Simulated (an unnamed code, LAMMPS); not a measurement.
Pair distribution: Amorphous Ge, 512 atoms, melt quenched at 100 K/ps, density 0.99 of the crystal's

Cell 23.12 × 23.12 × 23.12 Å, Ge512, 512 atoms. Prepared with Tersoff's 1989 multicomponent potential (SiCGe.tersoff) (LAMMPS): melt at 3500 K, cooled from 2600 to 500 K at 100 K/ps at fixed volume, minimised. 

The atoms were then moved on from the Tersoff positions, and all values below describe that later geometry. It was checked by a single point with PBE, support functions at accuracy medium on the grid of 370 eV (norm-conserving potentials; the unnamed code), not relaxed in that run.

The single point finds force components up to 0.119 eV/Å, so the geometry is not fully at a PBE minimum.

(r (Å), g(r)): (1.950, 0.000); (2.050, 0.000); (2.150, 0.000); (2.250, 0.000); (2.350, 0.000); (2.450, 2.51); (2.550, 6.46); (2.650, 2.18); (2.750, 0.546); (2.850, 0.268); (2.950, 0.198); (3.050, 0.153); (3.150, 0.181); (3.250, 0.241); (3.350, 0.348); (3.450, 0.378); (3.550, 0.667); (3.650, 0.777); (3.750, 1.24); (3.850, 1.49); (3.950, 1.63); (4.050, 1.86); (4.150, 1.66); (4.250, 1.74); (4.350, 1.59); (4.450, 1.26); (4.550, 0.935); (4.650, 0.836); (4.750, 0.795); (4.850, 0.801); (4.950, 0.775); (5.050, 0.735); (5.150, 0.702); (5.250, 0.776); (5.350, 0.765); (5.450, 0.813); (5.550, 0.784); (5.650, 0.898); (5.750, 0.978); (5.850, 1.02); (5.950, 1.21); (6.050, 1.16); (6.150, 1.27); (6.250, 1.23); (6.350, 1.11); (6.450, 1.02); (6.550, 0.920); (6.650, 0.920); (6.750, 0.937); (6.850, 0.843); (6.950, 0.910)

Task: What do the first shell and the bonding look like?

Result: 
* **coordination (neighbours within 3.007 Å)**: 2.5 % 3-fold, 76.4 % 4-fold, 20.1 % 5-fold, 1.0 % 6-fold
* **Ge-Ge bonds, mean ± spread**: 2.577 ± 0.102 Å
* **bond angles, mean ± spread**: 107.0° ± 18.3°
